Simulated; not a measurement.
The parent structure is TiO₂ in the rutile structure (space group P4_2/mnm, No. 136; a = 4.6434 Å, c = 2.9638 Å). Axes: x, y, z lie along a, b, c of the conventional cell.

Calculations: PBE/PAW, without spin-orbit coupling.

Before the change:

The gap character is direct at Γ and the shortest interatomic distance is 1.958 Å. The electron mass is 0.58 mₑ along c, 1.2 mₑ across (at Γ) and the band gap is 1.86 eV.

It is then changed as follows: a pure shear with ε_xz = ε_zx = 0.0033, atoms relaxed at fixed cell.

**Question.** What happens to the gap character?

**Answer.** The gap character remains direct at Γ.

**Question.** What happens to the shortest interatomic distance?

**Answer.** The shortest interatomic distance shrinks by 0.002 Å to 1.956 Å.

**Question.** Predict the new electron mass.

**Answer.** The electron mass changes from 0.58 mₑ along c, 1.2 mₑ across (at Γ) to 0.58 mₑ along z, 1.2 mₑ across (at Γ).

**Question.** What happens to the band gap?

**Answer.** The band gap remains 1.86 eV.

**Question.** What does the calculation give for the energy relative to the base after the change?

**Answer.** The energy hardly moves.

The cells carry an imposed strain or load. Masses are band curvatures over ±0.01 Å⁻¹ around the edge. Whether these cells are dynamically stable was not tested. The final runs are not spin-polarised. Labels are those of the standard path for the cell's own space group.
